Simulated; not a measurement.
SnO2 (P4_2/mnm), PBEsol with spin-orbit coupling, rigid bands. Condition of this run: spin-orbit coupling switched on. Band gap 0.93 eV, N_c = 2.03e18 cm⁻³ and N_v = 4.75e19 cm⁻³ at 300 K, conductivity masses along y (a = (4.77, 0.00, 0.00) Å; b = (0.00, 4.77, 0.00) Å; c = (0.00, 0.00, 3.21) Å) of 0.198 mₑ (electrons) and 1.40 mₑ (holes). Take k_BT = 0.02585 eV.

A film of it is 3 nm thick, with its normal along the direction named. Estimate the confinement energies in an infinite well.

ħ²π²/(2m t²) = 0.376 eV·nm²/(m/mₑ × t²) gives 211 meV for electrons and 29.8 meV for holes, so the gap would widen to about 1.17 eV. Finite barriers and nonparabolic bands lower this, and with several valleys or bands the heaviest mass along the normal sets the lowest level, not this average.

What thermal injection velocity √(2k_BT/πm) limits a ballistic channel along the direction named?

1.21e7 cm/s for electrons and 4.55e6 cm/s for holes, a ratio of √(m_h/m_e) = 2.66, for dilute carriers.

Find the intrinsic carrier density and the intrinsic Fermi level.

n_i = √(N_c N_v) exp(−E_g/2k_BT) = 9.82e18 × exp(−17.99) = 1.5e11 cm⁻³. The level lies (k_BT/2) ln(N_v/N_c) = 41 meV from mid-gap (positive towards the conduction band). Each 0.1 eV added to the gap lowers n_i by a factor of 6.9.

Rigid bands with the computed gap; masses take one relaxation time for all states.
